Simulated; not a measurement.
Structure of liquid or glassy (it is in mid-quench) carbon (C₈₀) (periodic cell): The frame is taken from the quench, at a set temperature of 3262 K (mean kinetic temperature of the ramp that ends there 4126 K), run with the CHGNet potential and a short-range wall. The volume is set by the preparation, not predicted. It is a model cell: composition and starting density were chosen by hand, and all elements were melted together. Levels lie close to the Fermi energy in this frame, and no moments were tried. The stretch lasted under a few ps.

```xyz
80
Lattice="8.7808 0.0000 0.0000 0.0000 8.7808 0.0000 0.0000 0.0000 8.7808" Properties=species:S:1:pos:R:3 pbc="T T T"
C      2.8389     1.5256     4.3544
C      7.7917     8.0289     3.7140
C      4.8352     2.6208     3.3368
C      0.6164     7.5946     8.5546
C      6.2733     8.5753     1.3352
C      0.8901     0.6652     3.6658
C      6.5083     7.6797     4.0551
C      2.5679     0.8033     7.4895
C      8.4797     0.0513     4.5355
C      6.4869     7.5845     7.8854
C      5.2956     1.1430     2.8280
C      1.8230     3.9066     1.6049
C      6.2019     0.3209     3.8738
C      1.9811     2.8471     6.8740
C      4.3481     5.7732     4.0196
C      1.8697     0.1026     6.0194
C      1.4118     5.4685     7.6432
C      4.7157     0.2775     3.8790
C      4.0208     0.0328     4.9443
C      6.3697     3.9510     2.0073
C      4.5679     5.9595     7.7749
C      0.9325     5.1086     8.7123
C      1.2050     2.6929     1.8644
C      4.9393     6.5835     1.2237
C      1.5138     6.8192     7.3440
C      3.3106     7.0304     6.7379
C      5.3760     6.5981     8.5524
C      0.6651     6.0499     3.2114
C      5.8135     5.2187     3.7069
C      3.3193     1.5093     1.9372
C      7.9916     4.9932     0.7040
C      5.2769     2.8750     0.0986
C      3.8363     0.8038     0.8917
C      4.0844     3.1274     2.1783
C      3.4965     6.2007     1.7204
C      2.2305     7.1576     1.5418
C      0.4220     2.3916     7.4714
C      8.4450     8.0193     6.0101
C      3.7666     5.4799     5.2544
C      6.1644     6.7142     3.1173
C      6.9349     7.4091     6.4405
C      7.2202     5.6396     4.6589
C      6.5797     0.9702     5.2331
C      8.3791     2.3339     6.6727
C      7.0606     8.3947     8.7370
C      5.2188     0.7926     1.3946
C      5.4228     7.3319     2.0886
C      3.6436     2.6543     4.4233
C      8.4644     8.3080     0.2641
C      1.1911     0.2847     2.4964
C      4.3313     2.3512     7.7893
C      6.2853     3.6581     8.1538
C      0.9927     7.8171     6.4005
C      6.5232     6.8505     5.3250
C      7.5859     0.2897     2.2169
C      2.5595     4.5369     5.3593
C      3.0914     4.1891     2.3579
C      8.6662     2.4439     1.7861
C      8.5768     5.2026     4.6200
C      7.6905     3.8011     1.5215
C      3.3627     7.8755     5.6919
C      2.8806     0.0957     8.6706
C      4.6266     2.6801     6.4659
C      8.1008     0.8507     5.6467
C      6.8367     2.8313     6.8496
C      1.3188     5.4875     4.5353
C      3.3326     5.4698     2.8938
C      1.1318     5.0348     1.1827
C      8.7750     8.7627     1.7353
C      1.0130     6.3672     2.0324
C      2.9274     2.0213     7.7795
C      4.0461     5.8845     6.6602
C      2.3559     4.3629     6.6818
C      1.7028     0.7523     4.7271
C      5.9918     2.0684     6.0832
C      1.9326     1.2491     1.9293
C      6.9899     4.6946     8.6830
C      5.7569     3.7876     3.3563
C      2.0235     7.8418     0.3863
C      5.3215     3.2926     1.3645
```

Method: PBE-D3(BJ), scalar-relativistic without spin-orbit coupling (plane waves to 420 eV, PAW). Sampling: one k-point at (1/4, 1/4, 1/4); Fermi-Dirac width 0.1 eV; no spin polarisation. One k-point is coarse where levels lie close to the Fermi energy, as here: forces can move by some tenths of an eV/Å on a denser mesh.

Task: What static pressure (without the ions' kinetic part) does the frame have on this sampling and cutoff?

Result: 10.47 GPa

Task: List the forces that the calculation returns.

Result: 
```csv
atom,Fx,Fy,Fz
C1,1.49,0.98,1.96
C2,1.69,2.44,-3.78
C3,-1.49,2.04,4.28
C4,9.13,-2.08,-1.93
C5,4.03,1.67,-0.86
C6,-4.40,-3.00,10.48
C7,-0.18,-3.19,1.89
C8,-1.59,-6.18,-0.40
C9,4.23,0.19,-1.32
C10,-2.38,-4.19,-5.00
C11,-1.38,1.16,3.97
C12,2.86,-0.04,2.83
C13,-2.28,3.66,4.40
C14,-0.78,1.59,5.48
C15,-0.26,-2.90,1.10
C16,1.86,-0.55,2.38
C17,4.02,-0.82,-9.61
C18,0.09,-0.31,-1.61
C19,-1.37,-1.34,-0.54
C20,-1.53,-4.08,1.47
C21,2.13,-1.22,2.35
C22,-3.70,-2.10,1.90
C23,-0.31,-3.67,-1.06
C24,-5.74,-4.20,-8.59
C25,-0.72,1.97,-1.71
C26,-3.07,1.99,-0.16
C27,0.63,2.55,2.86
C28,1.80,-1.60,7.09
C29,0.70,1.57,1.95
C30,-4.05,2.19,-2.64
C31,0.22,-1.20,0.18
C32,0.80,1.77,-6.86
C33,3.62,-2.11,0.41
C34,-1.35,-3.64,0.40
C35,-1.84,4.70,-1.87
C36,2.18,-4.04,1.44
C37,15.18,3.31,6.83
C38,-1.83,2.73,1.34
C39,0.21,-2.84,-0.41
C40,-4.66,-1.40,-3.26
C41,3.50,2.36,6.04
C42,0.65,-1.77,1.93
C43,1.34,2.86,1.65
C44,-14.71,-2.12,-9.14
C45,0.82,0.40,5.13
C46,-0.16,-2.03,-0.38
C47,7.76,3.25,3.80
C48,-0.08,-1.73,0.57
C49,-2.95,3.43,2.90
C50,-2.18,-3.81,-6.33
C51,0.80,2.69,1.03
C52,1.69,-2.90,-3.59
C53,-1.30,-0.60,-0.19
C54,-0.27,-2.97,-2.48
C55,-3.20,-2.81,1.62
C56,1.00,5.20,-4.39
C57,-1.72,-1.75,-1.22
C58,-4.76,5.19,-0.54
C59,-0.19,2.53,-0.84
C60,2.55,-1.37,1.38
C61,-1.34,4.35,1.13
C62,-0.09,-2.20,0.63
C63,1.76,-3.18,-1.44
C64,-4.96,0.83,0.39
C65,2.38,0.11,1.61
C66,-5.46,-1.36,-1.23
C67,3.52,-0.90,1.56
C68,-0.12,1.43,4.41
C69,0.63,-0.56,-5.00
C70,2.25,-0.38,-3.14
C71,-0.89,6.40,-4.59
C72,-0.79,-2.70,-6.39
C73,-5.36,-3.49,3.85
C74,5.48,5.24,1.34
C75,-1.22,0.20,-1.18
C76,3.30,7.77,-0.25
C77,0.61,-1.07,-1.18
C78,3.45,2.78,-0.01
C79,-0.59,2.06,-1.81
C80,-3.09,0.83,-1.05
```
(forces in eV/Å)
